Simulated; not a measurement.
Start of a relaxation of bismuthene on bismuthene on bismuthene on bismuthene on bismuthene (facing Bi atop Bi, which symmetry holds and which is mostly a maximum against sliding; bismuthene a predicted or substrate-bound sheet, here free):

```xyz
10
Lattice="4.2788 0.0000 0.0000 -2.1394 3.7055 0.0000 0.0000 0.0000 40.1000" Properties=species:S:1:pos:R:3 pbc="T T T"
Bi     0.0000     2.4703     9.0000
Bi     2.1394     1.2352    10.7400
Bi     2.1394     1.2352    14.0900
Bi     0.0000     0.0000    15.8300
Bi    -2.1394     3.7055    19.1800
Bi     0.0000     2.4703    20.9200
Bi     0.0000     2.4703    24.2700
Bi     2.1394     1.2352    26.0100
Bi     2.1394     1.2352    29.3600
Bi     2.1394     3.7055    31.1000
```

All values below come from PBE+D3(BJ) (plane waves to 420 eV, PAW). Scalar-relativistic, without spin–orbit coupling. Its k-point mesh 9×9×1, Fermi–Dirac width 0.01 eV. A dipole correction is on.

Held fixed: the whole cell; free forces relaxed under 0.012 eV/Å.

Problem. What does it relax into, and how much energy is released?

Solution. The energy falls by 0.065 eV, and the end has space group P-3m1, which the start had and the run cannot lower; the largest move of an atom within the cell is 0.349 Å (Bi10).

```xyz
10
Lattice="4.2788 0.0000 0.0000 -2.1394 3.7055 0.0000 0.0000 0.0000 40.1000" Properties=species:S:1:pos:R:3 pbc="T T T"
Bi     0.0000     2.4703     8.6514
Bi     2.1394     1.2352    10.3963
Bi     2.1394     1.2352    13.9749
Bi     0.0000     0.0000    15.7200
Bi    -2.1394     3.7055    19.1783
Bi     0.0000     2.4703    20.9217
Bi     0.0000     2.4703    24.3799
Bi     2.1394     1.2352    26.1251
Bi     2.1394     1.2352    29.7037
Bi     2.1394     3.7055    31.4486
```
